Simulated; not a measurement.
Consider Mo in the bcc (W type) structure (space group Im-3m, No. 229; a = 3.161 Å; relaxed with 0.1 eV smearing). Axes: x, y, z lie along the cube axes.

The values are results of plane-wave PAW DFT at the PBE level (unnamed code 420 eV), no spin-orbit coupling, not measurements.

Strains are applied to the cell and any free atomic positions relax; under biaxial strain the out-of-plane vector relaxes too.

One change was made to it. Results:

The pressure (mean of the normal stresses, compression positive) goes from zero to -6.3 GPa; the energy goes up by 19 meV/atom; the shortest interatomic distance grows by 0.0247 Å, from 2.738 Å to 2.762 Å.

Task: Name the change that was made.
A) biaxial strain +2.50 %, plane normal [001], relaxed out of plane
B) biaxial strain −1.00 %, plane normal [001], relaxed out of plane
C) biaxial strain +1.50 %, plane normal [001], relaxed out of plane
D) biaxial strain +2.00 %, plane normal [001], relaxed out of plane

Result: D, biaxial strain +2.00 %, plane normal [001], relaxed out of plane. For comparison, the energy relative to the base in the other runs: biaxial strain +1.50 %, plane normal [001], relaxed out of plane gives +11 meV/atom; biaxial strain −1.00 %, plane normal [001], relaxed out of plane gives +5.1 meV/atom; biaxial strain +2.50 %, plane normal [001], relaxed out of plane gives +30 meV/atom.

Stability against distortions was not tested. The final runs are not spin-polarised.
